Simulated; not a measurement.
We consider cubic perovskite CsPbF3, described by PBE (PAW).

Numerical settings: plane-wave cutoff 520 eV, scalar-relativistic PAW data made under PBE.

Computed at the level's own relaxed cell.

Question: What does this level give for the volume per atom, bulk modulus, lattice parameter a and pressure derivative B′ of the bulk modulus?

Answer: 
- volume per atom: 23.62 Å³/atom
- bulk modulus: 38.9 GPa
- lattice parameter a: 4.906 Å
- pressure derivative B′ of the bulk modulus: 4.8

Note: the volume lies 8 % above that of the published cell.

Spin–orbit coupling is not included; it can shift volumes and moduli of such heavy elements.

Static lattice: no zero-point or thermal effects.
